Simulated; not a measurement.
Starting geometry of a relaxation of a model of amorphous Ru₁₆Ga₁₆Si₁₆, as a machine-learned potential (CHGNet) left it. It is a model cell: composition and starting density were chosen by hand, and all elements were melted together.

```xyz
48
Lattice="9.0560 0.0000 0.0000 0.0000 9.0560 0.0000 0.0000 0.0000 9.0560" Properties=species:S:1:pos:R:3 pbc="T T T"
Ru     1.8698     6.0450     4.4856
Ru     0.1489     7.2786     2.2196
Ru     7.5752     7.8986     6.2797
Ru     4.5370     1.9177     7.7925
Ru     6.5077     5.5106     5.2333
Ru     5.8709     5.2302     0.3197
Ru     0.6718     0.2031     7.4714
Ru     0.1655     2.8765     6.5881
Ru     1.9647     6.8143     8.7360
Ru     1.9728     0.4612     3.1039
Ru     6.5568     8.4322     2.0342
Ru     4.6971     6.4929     3.0574
Ru     2.9245     2.3191     1.1147
Ru     2.7177     1.5913     5.5547
Ru     5.8549     3.8140     3.0060
Ru     8.6720     4.5607     3.3006
Ga     3.3445     4.5305     8.9897
Ga     8.7588     2.1189     9.0043
Ga     1.7383     0.0454     0.6535
Ga     0.8217     5.1162     1.0357
Ga     3.6983     8.4302     7.4719
Ga     8.5617     0.7094     2.5094
Ga     6.1139     0.3929     8.9087
Ga     4.0750     4.7780     4.7142
Ga     7.8299     4.8275     7.4672
Ga     4.2466     0.2194     2.0151
Ga     8.2535     7.6380     8.9326
Ga     5.2480     4.1227     6.9829
Ga     0.3453     0.6483     5.0244
Ga     5.2218     1.1115     5.5379
Ga     3.3506     8.1587     4.8603
Ga     1.7877     4.9058     6.9376
Si     1.5059     3.6239     4.6989
Si     7.4750     3.3440     4.9371
Si     6.9795     6.1262     2.2872
Si     8.5850     6.6767     4.4599
Si     2.2009     2.0461     7.8212
Si     4.2186     6.9023     0.6717
Si     0.9568     7.1814     6.4595
Si     5.2441     2.9128     0.8384
Si     5.8330     6.7100     7.3392
Si     7.4527     1.2114     6.8729
Si     2.4737     7.1301     2.4430
Si     7.5945     3.7967     1.2558
Si     6.3074     1.5081     3.3156
Si     3.6907     2.4909     3.4722
Si     6.0695     7.8558     4.4151
Si     1.0732     2.7761     2.4651
```

Calculation: PBE, scalar-relativistic without spin-orbit coupling (plane waves to 420 eV, PAW). Sampling: one k-point at (1/4, 1/4, 1/4); Fermi-Dirac width 0.1 eV; no spin polarisation. One k-point is coarse where levels lie close to the Fermi energy, as here: forces can move by some tenths of an eV/Å on a denser mesh. The cell may change its volume and shape.

Bonds are counted up to Ru-Ru 3.56 Å, Ru-Ga 3.14 Å, Ru-Si 3.16 Å, Ga-Ga 2.78 Å, Ga-Si 2.80 Å, Si-Si 2.66 Å.

Question: What does the relaxation do?

Answer: The energy falls by 84 meV/atom in 36 steps, and the largest force component goes from 1.10 to 0.019 eV/Å. Self-consistency was reached. The volume changes by -0.3 %, to 740.3 Å³ (the energy change holds a step of up to some meV/atom where a fresh plane-wave basis is taken at the new cell). Stress components of up to 0.0 GPa stay. Mean coordination at one set of cut-offs (metal atoms count anions alone where O, N, F or Cl are present): Ru 10.69 to 10.88, Ga 5.88 to 5.75, Si 6.44 to 6.38.

Question: How do the atoms move (Å, apart from the cell's own change and a common shift)?

Answer: 
```json
[
 {"atom": "Ga24", "dx": "-0.45", "dy": "-0.17", "dz": "-1.54"},
 {"atom": "Ga22", "dx": "0.14", "dy": "-1.10", "dz": "0.48"},
 {"atom": "Ru2", "dx": "-0.48", "dy": "-1.03", "dz": "-0.21"},
 {"atom": "Ga28", "dx": "-0.69", "dy": "-0.34", "dz": "-0.62"},
 {"atom": "Ga26", "dx": "0.10", "dy": "0.38", "dz": "-0.86"},
 {"atom": "Si35", "dx": "-0.70", "dy": "-0.38", "dz": "0.43"},
 {"atom": "Ga23", "dx": "0.85", "dy": "0.12", "dz": "0.15"},
 {"atom": "Ga20", "dx": "0.77", "dy": "-0.17", "dz": "0.03"},
 {"atom": "Ga17", "dx": "0.48", "dy": "0.41", "dz": "-0.45"},
 {"atom": "Ru12", "dx": "-0.59", "dy": "0.46", "dz": "0.20"},
 {"atom": "Ru16", "dx": "0.06", "dy": "-0.45", "dz": "0.59"},
 {"atom": "Ru6", "dx": "0.45", "dy": "0.48", "dz": "-0.07"},
 {"atom": "Si43", "dx": "-0.55", "dy": "0.22", "dz": "-0.23"},
 {"atom": "Ga18", "dx": "0.30", "dy": "0.56", "dz": "0.06"},
 {"atom": "Si40", "dx": "0.32", "dy": "0.49", "dz": "-0.22"},
 {"atom": "Si45", "dx": "0.06", "dy": "-0.47", "dz": "-0.30"},
 {"atom": "Ru13", "dx": "0.16", "dy": "0.53", "dz": "0.04"},
 {"atom": "Ru15", "dx": "0.06", "dy": "-0.55", "dz": "0.06"},
 {"atom": "Si44", "dx": "0.27", "dy": "0.25", "dz": "0.38"},
 {"atom": "Si46", "dx": "0.19", "dy": "-0.40", "dz": "0.28"},
 {"atom": "Ru4", "dx": "0.42", "dy": "-0.10", "dz": "0.25"},
 {"atom": "Si33", "dx": "0.37", "dy": "0.07", "dz": "0.31"},
 {"atom": "Si34", "dx": "-0.37", "dy": "-0.16", "dz": "0.27"},
 {"atom": "Si42", "dx": "-0.14", "dy": "0.43", "dz": "0.09"},
 {"atom": "Ru7", "dx": "-0.31", "dy": "0.21", "dz": "0.19"},
 {"atom": "Ga30", "dx": "0.13", "dy": "-0.36", "dz": "0.18"},
 {"atom": "Ga31", "dx": "-0.38", "dy": "0.10", "dz": "0.15"},
 {"atom": "Ru11", "dx": "-0.21", "dy": "-0.30", "dz": "-0.18"},
 {"atom": "Ga27", "dx": "0.04", "dy": "-0.35", "dz": "-0.20"},
 {"atom": "Ga19", "dx": "-0.19", "dy": "0.31", "dz": "0.06"},
 {"atom": "Ru5", "dx": "-0.31", "dy": "-0.05", "dz": "-0.14"},
 {"atom": "Ru3", "dx": "0.00", "dy": "0.13", "dz": "-0.30"},
 {"atom": "Ga25", "dx": "-0.25", "dy": "-0.09", "dz": "-0.17"},
 {"atom": "Ru14", "dx": "0.17", "dy": "0.00", "dz": "0.26"},
 {"atom": "Ga32", "dx": "-0.12", "dy": "0.21", "dz": "0.18"},
 {"atom": "Si36", "dx": "-0.15", "dy": "-0.26", "dz": "-0.03"},
 {"atom": "Ru9", "dx": "0.02", "dy": "0.28", "dz": "0.07"},
 {"atom": "Si38", "dx": "0.03", "dy": "0.05", "dz": "0.28"},
 {"atom": "Si37", "dx": "0.14", "dy": "0.16", "dz": "0.18"},
 {"atom": "Ga29", "dx": "0.06", "dy": "0.25", "dz": "0.08"},
 {"atom": "Si48", "dx": "0.11", "dy": "-0.05", "dz": "0.23"},
 {"atom": "Ru10", "dx": "0.16", "dy": "0.18", "dz": "-0.09"},
 {"atom": "Si39", "dx": "0.02", "dy": "0.23", "dz": "0.05"},
 {"atom": "Si41", "dx": "0.00", "dy": "0.04", "dz": "-0.23"},
 {"atom": "Ru1", "dx": "-0.10", "dy": "-0.06", "dz": "0.20"},
 {"atom": "Ga21", "dx": "0.09", "dy": "0.08", "dz": "0.19"},
 {"atom": "Si47", "dx": "-0.07", "dy": "0.08", "dz": "-0.18"},
 {"atom": "Ru8", "dx": "0.12", "dy": "0.13", "dz": "0.06"}
]
```
